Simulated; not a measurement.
Base system: HgTe in the zinc blende structure (space group F-43m, No. 216; a = 6.651 Å).

The values are results of PBE (PAW; 420 eV plane waves; without spin-orbit coupling), earlier PAW set, not measurements.

Base values:

- Pressure = 0.0 GPa
- Band gap = zero

Modification: every lattice vector is stretched by 1.33 %, atoms relaxed at fixed cell.

Problem. What happens to the pressure?

Solution. The pressure goes from zero to -1.2 GPa.

Problem. What happens to the energy relative to the base?

Solution. The energy grows by 5.9 meV/atom.

Problem. What happens to the band gap?

Solution. The band gap stays zero.

Spin-orbit coupling, missing from the scalar runs, can matter with Hg and Te. The cells carry an imposed strain or load. Whether these cells are dynamically stable was not tested. All final runs are without spin polarisation. The zero gap is a property of the material: zinc blende HgTe is a semimetal whose highest filled and lowest empty levels are degenerate at Γ, and a uniform stretch keeps the cubic symmetry behind this.
